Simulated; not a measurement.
Co_Si in metastable 2H silicon carbide: one set of geometries, relaxed with PBE, evaluated (PAW, plane waves to 420 eV, 500 eV under r2SCAN) with PBE, r2SCAN.

Details: 96-site cell; 2×2×2 shifted k-points; start: the Si site; charged states image-corrected; no Hubbard U; not converged in cell size; flagged in the runs: a host whose relaxation on this sampling wasn't shown to rest.

```csv
quantity,PBE,r2SCAN
host gap (eV),2.31,2.68
ε(0/−1) above the VBM (eV),1.24,1.19
ε(−1/−2) above the VBM (eV),1.71,1.62
"neutral formation energy against hcp Co, ferromagnetic, silicon (eV)",3.93,4.10
largest moment on one atom at charge 0 (μB),0.57,0.74
largest moment on one atom at charge −1 (μB),1.22,1.49
largest moment on one atom at charge −2 (μB),1.83,2.06
```

PBE narrows the gap by 0.37 eV against r2SCAN, the highest level run, and puts the levels shown 0.070 eV higher above the valence-band maximum on average (from the rounded values).

The program is a first-principles code.
